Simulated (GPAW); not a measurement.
Density of states of a sheet of Br (2 atoms in the cell).

```xyz
2
Lattice="4.2135 0.0000 0.0000 -2.1067 3.6490 0.0000 0.0000 0.0000 14.0000" Properties=species:S:1:pos:R:3 pbc="T T T"
Br     0.0000     0.0000     7.0000
Br     2.1067     1.2163     7.0000
```

Computed with GPAW with LDA (Perdew-Wang 92), LCAO dzp, GPAW PAW datasets LDA (gpaw-data 1.0.1).

SCF settings: mode = lcao; h = 0.2 Å; basis = dzp; xc = LDA; kpts = 5 5 1; mesh shift (steps) = 0 0 0; occupations.name = methfessel-paxton; occupations.width = 0.05 eV; occupations.order = 0; convergence.forces = 0.001 eV/Å; symmetry.symmorphic = false; symmetry.tolerance = 0.0005; maxiter = 150. Keys of the DOS step: dos_kpts = 8 8 1; dos_width = 0.05 eV.

The starting cell was generated: these elements placed on a structure prototype, without a prior relaxation; it need not be a known phase or ordering of this composition. Its lattice was rescaled in the plane by a random factor within 2.5 % of one. Values carry the incompleteness of an atom-centred basis. The run was not spin-polarised.

Total DOS (both spins), as means of the tabulated values in each energy bin; the zero is the program's Fermi level or highest filled level, and the curve is cut to this window:

```
E (eV) | states/eV/cell
    -7.88 | ##### 0.61
    -7.62 | ######### 1.08
    -7.38 | ########## 1.27
    -7.12 | ############################## 3.65
    -6.88 | ########## 1.27
    -6.62 | # 0.16
    -6.38 | ###### 0.72
    -6.12 |  0.02
    -5.88 | ###### 0.71
    -5.62 |  0.00
    -5.38 | ########## 1.19
    -5.12 |  0.05
    -4.88 | ############ 1.40
    -4.62 | ###################### 2.64
    -4.38 | ####### 0.91
    -4.12 | ########################## 3.18
    -3.88 | ###### 0.70
    -3.62 | ########################### 3.32
    -3.38 | ########## 1.23
    -3.12 | # 0.08
    -2.88 | #### 0.53
    -2.62 | ######## 1.03
    -2.38 | ## 0.27
    -2.12 | ####################### 2.86
    -1.88 | ##### 0.66
    -1.62 | ############## 1.76
    -1.38 | ####### 0.82
    -1.12 | ########### 1.29
    -0.88 | ##################### 2.59
    -0.62 | ########################### 3.26
    -0.38 | ################ 1.93
    -0.12 | ## 0.29
     0.12 | ########### 1.37
     0.38 | ######### 1.15
     0.62 | ### 0.32
     0.88 |  0.00
```

The 8 × 8 k-mesh is coarse for a broadening of 0.05 eV: many of the narrow peaks and the near-zero dips between them come from the sampling, not from the bands. Only the broad spread of the states can be read from this curve, not single peaks, gaps or the value at the Fermi level.
